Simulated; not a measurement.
# A computed series for SnO: response to strain

Base system: SnO (space group P4/nmm, No. 129; a = 3.769 Å, c = 4.557 Å; layered, stacked along the Cartesian z axis; relaxed with 0.1 eV smearing). Axes: x, y, z lie along a, b, c of the conventional cell.

Strains are applied to the cell and any free atomic positions relax; under biaxial strain the out-of-plane vector relaxes too.

Calculations: plane-wave PAW DFT at the PBEsol-D3(BJ) level (unnamed code 420 eV), no spin-orbit coupling.

Notes on the quantities. in-plane stress: mean in-plane stress (compression positive).

```csv
case,shortest interatomic distance,in-plane stress
base,2.211 Å,–
"biaxial strain +0.60 %, plane normal [001], relaxed out of plane",2.216 Å,-1.0 GPa
"biaxial strain +1.20 %, plane normal [001], relaxed out of plane",2.222 Å,-2.0 GPa
"biaxial strain +1.80 %, plane normal [001], relaxed out of plane",2.227 Å,-3.0 GPa
"biaxial strain +2.40 %, plane normal [001], relaxed out of plane",(withheld),(withheld)
"biaxial strain +3.00 %, plane normal [001], relaxed out of plane",2.238 Å,-4.8 GPa
```

Problem. What belongs in the blanks?

Solution. 
- biaxial strain +2.40 %, plane normal [001], relaxed out of plane, shortest interatomic distance: 2.232 Å
- biaxial strain +2.40 %, plane normal [001], relaxed out of plane, in-plane stress: -3.9 GPa

Stability against distortions was not tested. All final runs are without spin polarisation.
